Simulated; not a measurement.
**Response to strain in MgSe**

Base system: MgSe in the rock salt structure (space group Fm-3m, No. 225; a = 5.472 Å). Axes: x, y, z lie along the cube axes.

Strains are applied to the cell and any free atomic positions relax; under biaxial strain the out-of-plane vector relaxes too; under stress the whole cell relaxes.

All numbers come from r2SCAN (PAW, no spin-orbit coupling).

Notes on the quantities. pressure: mean of the normal stresses, compression positive; energy relative to the base: free energy F.

```tsv
case	hole mass	pressure	smallest direct gap	energy relative to the base	band gap
base	0.20, 0.79, 0.79 mₑ (at Γ)	0.00 GPa	3.44 eV	0 meV/atom	2.48 eV
biaxial strain −0.69 %, plane normal [001], relaxed out of plane	0.20 mₑ out of plane, 0.79 mₑ in plane (at Γ)	0.67 GPa	3.47 eV	+0.9 meV/atom	2.44 eV
isotropic strain −5.01 %	0.22, 0.66, 0.66 mₑ (at Γ)	13.97 GPa	4.66 eV	+112 meV/atom	2.74 eV
isotropic strain +1.80 %	0.19, 0.84, 0.84 mₑ (at Γ)	-3.18 GPa	3.07 eV	+12 meV/atom	2.38 eV
isotropic strain +1.87 %	0.19, 0.85, 0.85 mₑ (at Γ)	-3.29 GPa	3.06 eV	+13 meV/atom	2.38 eV
isotropic strain +2.47 %	0.19, 0.86, 0.86 mₑ (at Γ)	-4.18 GPa	2.94 eV	+22 meV/atom	2.35 eV
isotropic strain +5.07 %	0.18, 0.94, 0.94 mₑ (at Γ)	-7.26 GPa	2.48 eV	+84 meV/atom	2.21 eV
uniaxial strain ε_zz = −4.03 %	–	3.22 GPa	3.67 eV	+15 meV/atom	2.36 eV
uniaxial strain ε_zz = −1.15 %	–	0.80 GPa	3.50 eV	+1.1 meV/atom	2.44 eV
uniaxial stress, 1 GPa tension along x	0.19 mₑ along x, 0.81 mₑ across (at Γ)	–	3.36 eV	+0.6 meV/atom	2.41 eV
```

Masses are band curvatures over ±0.01 Å⁻¹ around the edge. Beyond what the load breaks, stability against distortions was not tested.
